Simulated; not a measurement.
## Energy of YSi2 (space group No. 123) less that of AlB2-type YSi2, by level of theory

No measured value is used here. The No. 123 phase is hypothetical: a generated Al2Cu-type cell that relaxed to this higher symmetry (under PBEsol, very nearly).

```csv
level (code),value (meV/atom)
PBE,172
PBEsol,196
PBE-D3(BJ),___
```

Problem. Some entries are withheld; supply them.

Solution. 
- PBE-D3(BJ), value (meV/atom): 210

Each level is taken at its own relaxed cell. The program's density-functional and Hartree–Fock values are scalar-relativistic unless marked +SOC, with PAW data made under PBE.
